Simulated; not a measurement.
Start from PtS2 in the CdI2 type structure (space group P-3m1, No. 164; a = 3.5595 Å, c = 4.3825 Å; layered; relaxed with 0.1 eV smearing). Axes: x lies along a and z along c of the hexagonal cell.

Structures relaxed with PBEsol-D3(BJ)/PAW, spin-orbit coupling left out.

Base:

Simulated powder pattern, Cu Kα1, λ = 1.54056 Å (kinematic, ideal powder, no thermal factors, no anomalous dispersion; the 8 strongest lines at most, above 2 %, up to 2θ = 90°):

```
2θ (°)  I/Imax (%)    hkl
------  ----------  -----
20.25           53  (001)
28.94           51  (100)
35.58          100  (011)
51.10           43  (102)
51.29           27  (110)
55.70           23  (111)
63.98           18  (201)
86.33           17  (121)
```

Now apply this change: uniaxial strain ε_zz = +0.50 %, all other strain components held at zero, atoms relaxed at fixed cell.

After the change:

Simulated powder pattern, Cu Kα1, λ = 1.54056 Å (kinematic, ideal powder, no thermal factors, no anomalous dispersion; the 8 strongest lines at most, above 2 %, up to 2θ = 90°):

```json
[
 {"2θ (°)": "20.14", "I/Imax (%)": "54", "hkl": "(001)"},
 {"2θ (°)": "28.94", "I/Imax (%)": "51", "hkl": "(100)"},
 {"2θ (°)": "35.52", "I/Imax (%)": "100", "hkl": "(011)"},
 {"2θ (°)": "50.92", "I/Imax (%)": "43", "hkl": "(102)"},
 {"2θ (°)": "51.29", "I/Imax (%)": "27", "hkl": "(110)"},
 {"2θ (°)": "55.65", "I/Imax (%)": "23", "hkl": "(111)"},
 {"2θ (°)": "63.94", "I/Imax (%)": "18", "hkl": "(201)"},
 {"2θ (°)": "86.29", "I/Imax (%)": "17", "hkl": "(121)"}
]
```

The indices refer to the base's conventional cell; one index is shown for lines that coincide.

Whether these cells are dynamically stable was not tested. The final runs are not spin-polarised.
